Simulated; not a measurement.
The parent structure is SiS$_{2}$ (space group I-42d, No. 122; a = 5.652 Å, c = 8.719 Å). Axes: x, y, z lie along a, b, c of the conventional cell.

All numbers come from an electronic-structure code, PBE, PAW, cutoff 420 eV, no SOC, earlier PAW set.

One thing is altered: the symmetric strain tensor [-0.0067 0.0118 0.0020; 0.0118 -0.0104 0.0050; 0.0020 0.0050 0.0020], atoms relaxed at fixed cell.

How does this affect the electron mass?

The electron mass is 0.40 mₑ along z, 0.66 mₑ across (at Γ).

Predict the new largest internal atomic displacement.

The largest internal atomic displacement amounts to 0.034 Å.

Predict the new stress.

The stress (xx, yy, zz, yz, xz, xy; compression positive) comes out as (0.28, 0.48, 0.31, -0.30, -0.11, -0.36) GPa.

The levels and masses belong to the bands next to the band gap. Effective masses come from finite differences of ±0.01 Å⁻¹. No phonon test of stability was made.
